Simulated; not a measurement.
Starting geometry of a relaxation of a model of amorphous carbon (C₁₀₀), as a machine-learned potential (CHGNet) and a short ab initio anneal left it, thermal displacements included (the thermostat lags, so the frame can be far hotter than the set 300 K). It is a model cell: composition and starting density were chosen by hand, and all elements were melted together.

```
C
1.0
    9.53601     0.00000     0.00000
    0.00000     9.53601     0.00000
    0.00000     0.00000     9.53601
C
100
Cartesian
  9.06401   6.16755   4.07616
  6.12558   6.18022   8.10192
  5.25581   5.13179   3.20774
  0.80027   8.96000   8.26479
  1.74631   7.77598   0.23474
  5.74723   8.96055   2.49126
  1.42282   5.24205   2.10509
  8.40636   3.61712   6.41110
  5.72646   6.25551   3.95402
  0.46358   1.56844   8.93001
  9.43713   2.54598   6.43604
  7.53836   8.23432   8.08999
  4.49688   9.18963   6.76124
  4.61251   4.10550   8.88904
  9.15619   1.40022   0.36903
  3.58237   6.21732   5.88074
  4.70341   0.04260   0.29722
  8.98996   6.14560   6.57247
  8.86116   4.64112   0.62804
  8.12288   7.57821   0.66941
  8.98039   1.81744   1.92861
  9.41960   5.26313   1.85900
  3.77307   3.49216   0.19645
  0.23047   1.38229   4.16672
  8.16019   5.13614   7.09912
  1.63002   0.94431   4.55729
  3.33563   9.32350   5.84225
  2.91634   1.91352   2.69865
  7.30678   3.76394   5.67665
  5.39829   5.60080   0.90912
  9.00479   5.83328   8.23984
  8.19582   7.06151   4.65339
  2.72732   6.80539   5.04340
  3.04440   8.24507   4.62521
  5.40805   7.19851   4.85504
  9.06201   1.22258   6.70547
  1.80090   6.62384   2.50199
  2.49751   0.99192   5.81229
  5.20476   0.94803   6.93871
  2.23292   8.80592   8.72573
  6.98152   3.12376   9.30285
  6.23707   0.26618   3.51120
  6.87649   5.62890   1.13060
  2.89481   2.57663   9.21602
  3.32343   8.63565   2.15400
  6.15156   7.61115   7.80501
  5.19426   5.42535   9.04931
  6.83565   5.04275   7.57492
  0.83046   5.91469   4.66080
  1.87980   6.36899   3.90294
  5.53190   4.00479   3.89704
  3.12410   8.93238   3.48298
  8.60260   7.20429   8.74430
  7.82845   0.67687   0.71194
  1.45033   4.45272   6.82998
  8.51678   0.04981   5.94250
  7.37335   4.36055   0.64001
  2.73618   0.83106   3.58060
  5.26658   2.54011   3.48535
  8.85537   0.34770   4.48280
  0.01522   4.74601   8.96046
  4.13779   2.66786   2.65929
  0.70639   5.42770   5.99998
  5.12145   3.20866   6.18465
  4.43681   9.13291   1.67768
  0.46194   7.90564   8.92563
  5.13880   8.10981   7.08546
  3.46394   1.32990   8.73518
  5.64976   1.01983   9.22673
  1.73187   2.68771   2.47390
  1.04765   4.03573   8.38309
  0.44403   2.11138   2.86495
  8.14129   8.51511   6.70225
  0.31560   0.68120   7.76694
  3.15193   4.64101   6.32705
  5.35320   1.58022   5.70663
  8.34111   7.30477   6.08617
  5.31461   3.11261   7.81119
  1.30314   3.03766   6.41088
  8.07412   0.81047   2.16908
  2.03834   7.63018   1.54726
  2.17752   4.05376   2.14101
  3.72585   3.88458   1.74546
  8.75240   6.04405   2.72291
  3.38511   9.47304   8.92278
  6.61420   3.64453   8.14199
  7.61958   6.76713   2.03043
  6.72844   7.25881   4.12941
  3.66300   3.41467   6.08856
  6.95962   7.86885   2.68856
  1.48367   2.72561   8.96151
  6.06433   4.04502   5.37786
  4.74543   6.95813   6.14310
  7.79170   0.14696   3.47144
  5.65900   1.49727   4.46023
  7.71050   8.71680   0.15763
  6.80396   1.70356   0.20784
  4.80086   1.75850   8.02258
  4.57804   5.05726   1.90377
  2.49048   2.41214   6.05461
```

All values below come from PBE-D3(BJ), scalar-relativistic without spin-orbit coupling (plane waves to 420 eV, PAW). Sampling: one k-point at (1/4, 1/4, 1/4); Fermi-Dirac width 0.05 eV; no spin polarisation. One k-point is coarse where levels lie close to the Fermi energy, as here: forces can move by some tenths of an eV/Å on a denser mesh. The cell may change its volume and shape.

Bonds are counted up to C-C 1.76 Å.

Task: What does the relaxation do?

Result: The energy falls by 258 meV/atom in 28 steps, and the largest force component goes from 8.43 to 0.030 eV/Å. The run converged. The volume changes by -1.9 %, to 850.3 Å³ (the energy change holds a step of up to some meV/atom where a fresh plane-wave basis is taken at the new cell). Stress components of up to 0.1 GPa stay. Mean coordination at one set of cut-offs (metal atoms count anions alone where O, N, F or Cl are present): C 3.10 to 3.12. A later run seeded with moments lost them.

Task: Which 12 atoms move most, and how (Å, apart from the cell's own change and a common shift)?

Result: 
```json
[
 {"atom": "C90", "dx": "-0.49", "dy": "-0.46", "dz": "0.20"},
 {"atom": "C31", "dx": "0.45", "dy": "0.49", "dz": "0.10"},
 {"atom": "C40", "dx": "-0.03", "dy": "0.15", "dz": "0.48"},
 {"atom": "C35", "dx": "0.28", "dy": "-0.36", "dz": "0.08"},
 {"atom": "C81", "dx": "0.40", "dy": "-0.21", "dz": "0.09"},
 {"atom": "C60", "dx": "-0.25", "dy": "0.37", "dz": "0.11"},
 {"atom": "C94", "dx": "-0.19", "dy": "0.39", "dz": "0.13"},
 {"atom": "C9", "dx": "-0.23", "dy": "0.11", "dz": "-0.35"},
 {"atom": "C95", "dx": "-0.32", "dy": "-0.09", "dz": "-0.24"},
 {"atom": "C62", "dx": "-0.16", "dy": "-0.08", "dz": "-0.32"},
 {"atom": "C45", "dx": "0.12", "dy": "-0.32", "dz": "0.04"},
 {"atom": "C65", "dx": "0.21", "dy": "-0.27", "dz": "0.00"}
]
```
